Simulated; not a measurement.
## Alloy series in MgO

Consider MgO in the rock salt structure (space group Fm-3m, No. 225).

```
CELL_PARAMETERS angstrom
      0.00000     2.12722     2.12722
      2.12722     0.00000     2.12722
      2.12722     2.12722     0.00000
ATOMIC_POSITIONS crystal
  O  0.00000 0.00000 0.00000
  Mg 0.50000 0.50000 0.50000
```

The other end (x = 1) is SrO in the rock salt structure (space group Fm-3m, No. 225): 17.53 Å³/atom, gap 3.33 eV.

Sr replaces a fraction x of Mg; each row is one arrangement (x, atoms in the cell, starting space group or random), fully relaxed.

Method: PBE, PAW, cutoff 420 eV, no spin-orbit coupling, earlier PAW set.

```
Sr fraction x            volume per atom (Å³/atom)
-----------------------  -------------------------
0                                            9.626
0.25 (P4/mmm, 8 atoms)                      12.170
0.333 (Immm, 6 atoms)                            ?
0.5 (C2/m, 8 atoms)                         13.822
0.5 (I4_1/amd, 8 atoms)                     13.897
0.75 (C2/m, 8 atoms)                        15.598
0.75 (P4/mmm, 8 atoms)                      15.981
0.75 (I4/mmm, 8 atoms)                      15.775
1                                           17.528
```

Question: Fit V(x) = (1 − x) V(0) + x V(1) − b x(1 − x) with the ends held (b = 0 is Vegard's rule) to the rows shown and predict the withheld row.

Answer: Least squares on the printed values gives b = -1.42 Å³/atom, against 12.257 Å³/atom from the straight line alone (largest residual 0.301 Å³/atom); this predicts 12.574 Å³/atom, and the run gives 12.476 Å³/atom, 0.098 lower.

These are small ordered cells, not random alloys; other orderings at the same x differ. Whether these cells are dynamically stable was not tested.
